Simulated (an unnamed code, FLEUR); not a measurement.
A FLEUR input for a self-consistent single point of CrO2 (P4_2/mnm, 6 atoms in the cell) (DFT, PBE, all-electron FLAPW (FLEUR), scalar-relativistic valence):

Input of the input generator:

```
CrO2 crystal
&input film=f /
8.0430353241 0.0000000000 0.0000000000
0.0000000000 8.0430353241 0.0000000000
0.0000000000 0.0000000000 5.3153800694
1.0
1.0 1.0 1.0

6
24 0.0000000000 0.0000000000 0.5000000000 : 3.00
24 0.5000000000 0.5000000000 0.0000000000 : 3.00
8 0.1972600000 0.1972600000 0.0000000000 : 0.00
8 0.8027400000 0.8027400000 0.0000000000 : 0.00
8 0.3027400000 0.6972600000 0.5000000000 : 0.00
8 0.6972600000 0.3027400000 0.5000000000 : 0.00

&comp jspins=2 /
&kpt div1=5 div2=5 div3=7 /
&end /
```

```xml
<?xml version="1.0" encoding="UTF-8" standalone="no"?>
<fleurInput fleurInputVersion="0.39">
   <comment>
      CrO2 crystal                                                                                        
   </comment>
   <calculationSetup>
      <cutoffs Kmax="4.7" Gmax="16.4" GmaxXC="16.4" numbands="0"/>
      <scfLoop itmax="100" minDistance="0.00001" maxIterBroyd="15" imix="Anderson" alpha="0.05" precondParam="0.0" spinf="2.0"/>
      <coreElectrons ctail="T" frcor="F" kcrel="0" coretail_lmax="0"/>
      <xcFunctional name="pbe" relativisticCorrections="F"/>
      <magnetism jspins="2"/>
      <soc l_soc="F" theta="0.0" phi="0.0" spav="F"/>
      <expertModes spex="0" secvar="F"/>
      <geometryOptimization l_f="T" forcealpha="1.0" forcemix="BFGS" epsdisp="0.00001" epsforce="0.00001"/>
      <ldaU l_linMix="F" mixParam="0.05" spinf="1.0"/>
   </calculationSetup>
   <cell>
      <bzIntegration valenceElectrons="52.0" mode="hist" fermiSmearingEnergy="0.00499791">
         <kPointListSelection listName="default-1"/>
         <!-- k-points included here -->
         <xi:include xmlns:xi="http://www.w3.org/2001/XInclude" href="kpts.xml"> </xi:include>
      </bzIntegration>
      <!-- symmetry operations included here -->
      <xi:include xmlns:xi="http://www.w3.org/2001/XInclude" href="sym.xml"> </xi:include>
      <bulkLattice scale="1.0">
         <bravaisMatrix>
            <row-1>    8.0430353240999999     0.0000000000000000     0.0000000000000000</row-1>
            <row-2>    0.0000000000000000     8.0430353240999999     0.0000000000000000</row-2>
            <row-3>    0.0000000000000000     0.0000000000000000     5.3153800693999997</row-3>
         </bravaisMatrix>
      </bulkLattice>
   </cell>
   <atomSpecies>
      <species name="Chromium (3.000" element="Cr" atomicNumber="24">
         <mtSphere radius="2.10" gridPoints="725" logIncrement="0.017"/>
         <atomicCutoffs lmax="8" lnonsphr="6"/>
         <electronConfig flipSpins="F">
            <coreConfig>(1s1/2) (2s1/2) (2p1/2) (2p3/2)</coreConfig>
            <valenceConfig>(3s1/2) (3p1/2) (3p3/2) (4s1/2) (3d3/2) (3d5/2)</valenceConfig>
            <stateOccupation state="(4s1/2)" spinUp="0.5" spinDown="0.5"/>
            <stateOccupation state="(3d3/2)" spinUp="1.0" spinDown="1.0"/>
            <stateOccupation state="(3d5/2)" spinUp="3.0" spinDown="0.0"/>
         </electronConfig>
         <energyParameters s="4" p="4" d="3" f="4"/>
         <lo type="SCLO" l="0" n="3" eDeriv="0"/>
         <lo type="SCLO" l="1" n="3" eDeriv="0"/>
      </species>
      <species name="Oxygen (O)" element="O" atomicNumber="8">
         <mtSphere radius="1.19" gridPoints="411" logIncrement="0.025"/>
         <atomicCutoffs lmax="6" lnonsphr="4"/>
         <electronConfig flipSpins="F">
            <coreConfig>(1s1/2)</coreConfig>
            <valenceConfig>(2s1/2) (2p1/2) (2p3/2)</valenceConfig>
            <stateOccupation state="(2p1/2)" spinUp="0.6666666667" spinDown="0.6666666667"/>
            <stateOccupation state="(2p3/2)" spinUp="1.333333333" spinDown="1.333333333"/>
         </electronConfig>
         <energyParameters s="2" p="2" d="3" f="4"/>
      </species>
   </atomSpecies>
   <atomGroups>
      <atomGroup species="Chromium (3.000">
         <relPos label="                   1">.0000000000 .0000000000 1.000/2.000</relPos>
         <relPos label="                   2">1.000/2.000 1.000/2.000 .0000000000</relPos>
         <force calculate="T" relaxXYZ="TTT"/>
      </atomGroup>
      <atomGroup species="Oxygen (O)">
         <relPos label="                   3">.1972600000 .1972600000 .0000000000</relPos>
         <relPos label="                   4">-.1972600000 -.1972600000 .0000000000</relPos>
         <relPos label="                   5">.3027400000 -.3027400000 1.000/2.000</relPos>
         <relPos label="                   6">-.3027400000 .3027400000 1.000/2.000</relPos>
         <force calculate="T" relaxXYZ="TTT"/>
      </atomGroup>
   </atomGroups>
   <output dos="F" band="F" slice="F">
      <checks vchk="F" cdinf="F"/>
      <bandDOS minEnergy="-.5*Htr" maxEnergy="0.5*Htr" sigma="0.015" storeEVData="T"/>
      <vacuumDOS vacdos="F" integ="F" star="F" nstars="0" locx1="0.0" locy1="0.0" locx2="0.0" locy2="0.0" nstm="0" tworkf="0.0"/>
      <unfoldingBand unfoldBand="F" supercellX="1" supercellY="1" supercellZ="1"/>
      <plotting iplot="0" polar="F">
         <plot TwoD="T" vec1="  1.0  0.0  0.0" vec2="  0.0  1.0  0.0" vec3="  0.0  0.0  1.0" zero="  0.0  0.0  0.0" file="plot"/>
      </plotting>
      <chargeDensitySlicing numkpt="0" minEigenval="0.0" maxEigenval="0.0" nnne="0" pallst="F"/>
      <specialOutput eonly="F"/>
      <magneticCircularDichroism mcd="F" energyLo="-10.0" energyUp="0.0"/>
   </output>
  <!-- We include the file relax.xml here to enable relaxations (see documentation) -->
  <xi:include xmlns:xi="http://www.w3.org/2001/XInclude" href="relax.xml"> <xi:fallback/> </xi:include>
</fleurInput>
```

Question: Translate this input to the unnamed code.

Answer: One input that does it (others would too):

Unnamed-code input:
```yaml
crystal:
  lattice:
    - [4.256191, 0.000000, 0.000000]
    - [0.000000, 4.256191, 0.000000]
    - [0.000000, 0.000000, 2.812778]
  atoms:
    - { symbol: Cr, position: [0.000000, 0.000000, 0.500000], spin: 3.0 }
    - { symbol: Cr, position: [0.500000, 0.500000, 0.000000], spin: 3.0 }
    - { symbol: O, position: [0.197260, 0.197260, 0.000000] }
    - { symbol: O, position: [0.802740, 0.802740, 0.000000] }
    - { symbol: O, position: [0.302740, 0.697260, 0.500000] }
    - { symbol: O, position: [0.697260, 0.302740, 0.500000] }
basis:
  ecutwfc: 420.0
kpoints:
  mp_grid:
    grid: [5, 5, 7]
hamiltonian:
  xc: pbe
  pseudopotentials:
    paw: { folder: ./paw }
    kind: paw
magnetization:
  spin_polarized: true
scf:
  occupations:
    method: fermi_dirac
    width: 0.136
output:
  forces: true
  eigenvalues: true
  stress: true
```

Basis settings and potentials, where a program has them, do not carry over. This input uses DFT, PBE, plane waves, PAW files.

The starting cell comes from a database of computed structures (which also holds hypothetical and non-ambient phases and stackings), without a prior relaxation at this level. Its lattice was rescaled by a random factor within 2.5 % of one. For this run, on top of that: lattice scaled by 0.98.
